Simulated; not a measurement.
Subject: the strain energy of Ge, cell A over cell B. The value is E(A) − E(B), in meV per atom.

A: Ge (diamond, strained to Imma), 4 atoms in the cell, strained: lattice held at the given values, k-point mesh 5×7×7 on the run's own vectors.
```xyz
4
Lattice="5.6630 0.0000 0.0000 0.0000 4.0043 0.0000 0.0000 0.0000 3.9973" Properties=species:S:1:pos:R:3 pbc="T T T"
Ge     0.0007     0.0000     0.0000
Ge     1.4150     2.0022     0.0000
Ge     2.8322     2.0022     1.9986
Ge     4.2465     4.0043     1.9986
```

B: Ge (diamond, Fd-3m), 2 atoms in the cell, k-point mesh 10×10×10 on the run's own vectors.
```xyz
2
Lattice="0.0000 2.8799 2.8799 2.8799 0.0000 2.8799 2.8799 2.8799 0.0000" Properties=species:S:1:pos:R:3 pbc="T T T"
Ge     2.8799     2.8799     2.8799
Ge     4.3199     4.3199     4.3199
```

Computed with an electronic-structure code (plane waves, PAW), the program's default PAW set, cutoff 420 eV, 500 eV for r2SCAN. The structures are at rest with PBE, within the held lattices; other levels are single points on them. HSE06 runs on coarser k-point meshes, mended by the PBE difference between the two meshes. Neutral cells; Fermi-Dirac smearing of at most 0.05 eV in the solids, energies taken to zero width. The lattices are those relaxed with PBE or held as stated, so at other levels the solids can be strained, which adds to the spread. A dispersion term (D3(BJ), or D4 for r2SCAN) was computed beside these levels and is taken off wherever the name lacks it. No zero-point or thermal terms. The state moves with the level: A is free of partly filled levels with r2SCAN but metallic or partly filled with PBE. The state moves with the level: A is free of partly filled levels with r2SCAN+D4 but metallic or partly filled with PBE. The state moves with the level: A is free of partly filled levels with HSE06 but metallic or partly filled with PBE. The state moves with the level: A is free of partly filled levels with HSE06+D3(BJ) but metallic or partly filled with PBE.

Levels: PBE, PBEsol, r2SCAN, r2SCAN+D4, HSE06, HSE06+D3(BJ).

Do the levels agree on which is lower?

Ge (diamond, Fd-3m) (B): PBE (15); Ge (diamond, strained to Imma) (A): PBEsol (-6), r2SCAN (-7), r2SCAN+D4 (-12), HSE06 (-6), HSE06+D3(BJ) (-24) (values in meV/atom; within 4 meV/atom of zero counts as too close to call). The levels span 39 meV/atom, from HSE06+D3(BJ) (-24) to PBE (15). They disagree on the sign. B's lattice is relaxed with PBE only, and A has the smaller volume per atom. A negative value thus means that a level prefers the denser of these two cells, not that strain stabilises Ge against that level's own relaxed lattice. The sign with plain HSE06 is unsure, since the k-point mend for B alone is larger than the difference.

The program is a first-principles code.
